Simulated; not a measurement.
Base system: Mo in the bcc (W type) structure (space group Im-3m, No. 229; relaxed with 0.1 eV smearing).

```yaml
crystal:
  lattice:
    - [-1.58057, 1.58057, 1.58057]
    - [1.58057, -1.58057, 1.58057]
    - [1.58057, 1.58057, -1.58057]
  atoms:
    - { symbol: Mo, position: [0.00000, 0.00000, 0.00000] }
```

Cartesian axes are those of the cell as printed.

The values are results of DFT with PBE, PAW potentials and a 420 eV plane-wave cutoff, no spin-orbit coupling, not measurements.

For the base:

```
Item      Result
--------  ------
Band gap    zero
```

Modification: biaxial strain −0.50 %, plane normal [001], relaxed out of plane (Cartesian); in-plane vectors clamped, the third vector and the atoms free.

**Question.** Predict the new energy relative to the base.

**Answer.** The energy rises by 1.3 meV/atom.

**Question.** What does the calculation give for the out-of-plane strain after the change?

**Answer.** The out-of-plane strain amounts to +0.35 %.

**Question.** Predict the new band gap.

**Answer.** The band gap is still zero.

**Question.** How does this affect the in-plane stress?

**Answer.** The mean in-plane stress (compression positive) amounts to +2.6 GPa.

Stability against distortions was not tested. The final runs are not spin-polarised.
